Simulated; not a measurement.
## Response to strain in Ag

The parent structure is Ag in the fcc (Cu type) structure (space group Fm-3m, No. 225; a = 4.054 Å; relaxed with 0.1 eV smearing). Axes: x, y, z lie along the cube axes.

Strains are applied to the cell and any free atomic positions relax.

Level of theory: PBEsol (PAW, no spin-orbit coupling).

Candidates:
(a) uniaxial strain ε_zz = +2.00 %
(b) uniaxial strain ε_zz = +1.50 %
(c) uniaxial strain ε_zz = −3.00 %
(d) uniaxial strain ε_zz = −0.50 %

Notes on the quantities. energy relative to the base: free energy F.

### Question
Order them by energy relative to the base, highest first.

### Answer
(c) uniaxial strain ε_zz = −3.00 % (+7.2 meV/atom), (a) uniaxial strain ε_zz = +2.00 % (+2.9 meV/atom), (b) uniaxial strain ε_zz = +1.50 % (+1.6 meV/atom), (d) uniaxial strain ε_zz = −0.50 % (+0.2 meV/atom)

Stability against distortions was not tested.
